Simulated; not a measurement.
The parent structure is ZnSiP₂ in the chalcopyrite structure (space group I-42d, No. 122).

```xyz
8
Lattice="-2.6765 2.6765 5.2226 2.6765 -2.6765 5.2226 2.6765 2.6765 -5.2226" Properties=species:S:1:pos:R:3 pbc="T T T"
Zn     0.0000     0.0000     0.0000
Zn     0.0000     2.6765     2.6113
Si     0.0000     0.0000     5.2226
Si     2.6765     0.0000     2.6113
P      1.2604     1.3383     6.5282
P      1.3383    -1.2604     3.9169
P      1.4162     1.3383     1.3056
P      1.3383     3.9369    -1.3056
```

Cartesian axes are those of the cell as printed.

Calculations: DFT with PBEsol, PAW potentials and a 420 eV plane-wave cutoff, spin-orbit coupling left out.

Strains are applied to the cell and any free atomic positions relax.

One change was made to it. Results:

The energy grows by 7.4 meV/atom; the band gap drops by 0.03 eV, from 1.16 eV to 1.13 eV; the electron mass goes from 1.4 mₑ along c, 0.25 mₑ across (at Γ) to 1.5 mₑ along z, 0.26 mₑ across (at Γ); the valence-band top at Γ (three highest levels, from the VBM) changes from 0.00, -0.12, -0.12 eV to 0.00, -0.10, -0.28 eV.

Q: What was done to the base?
A. uniaxial strain ε_xx = +0.75 %
B. uniaxial strain ε_xx = +3.00 %
C. uniaxial strain ε_xx = +2.25 %
D. uniaxial strain ε_xx = +1.50 %

A: B, uniaxial strain ε_xx = +3.00 %. For comparison, the energy relative to the base in the other runs: uniaxial strain ε_xx = +0.75 % gives +0.5 meV/atom; uniaxial strain ε_xx = +2.25 % gives +4.2 meV/atom; uniaxial strain ε_xx = +1.50 % gives +1.9 meV/atom.

Masses are band curvatures over ±0.01 Å⁻¹ around the edge. No phonon test of stability was made.
